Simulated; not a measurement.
The starting structures come from a database of crystals and need not be the phases stable at ambient conditions.

 Where the default PAW files enter, the runs use the earlier of the program's two default sets.

Given:

```yaml
crystal:
  lattice:
    - [4.61119, 0.00000, 0.00000]
    - [2.30559, 3.99341, 0.00000]
    - [2.30560, 1.33114, 7.50661]
  atoms:
    - { symbol: Mg, position: [0.50082, 0.50082, 0.49754] }
    - { symbol: Cd, position: [0.99949, 0.99949, 0.00152] }
    - { symbol: Te, position: [0.87338, 0.87338, 0.37985] }
    - { symbol: Te, position: [0.37629, 0.37629, 0.87113] }
```

Space group of this cell: R3m. The cell is taken as given; by PBEsol its mean pressure is -0.9 GPa.

Level of theory: PBEsol (plane waves, PAW).

The current runs along the normal of the first two printed vectors; no spin-orbit coupling. Scaled by the factor s: the length along the current (ions clamped). Meshes 8×8×8 and 12×12 across the current in all rows.

| s | mean pressure (GPa) | band gap (eV) |
|---|---|---|
| 0.97 | 0.3 | 1.29 |
| 1.00 | -0.9 | 1.20 |
| 1.03 | -1.8 | ? |

Task: Take the slope of the band gap against ln s from the two given rows, extrapolate to s = 1.03, and say what the run there gives.

Result: From the rounded gaps, slope = (1.29 − 1.20) / ln 0.97 = -2.95 eV. The line gives 1.20 + (-2.95) × ln 1.03 = 1.11 eV. The run gives 1.09 eV, a few hundredths of an eV under the line: the gap changes more on stretching than on compression.
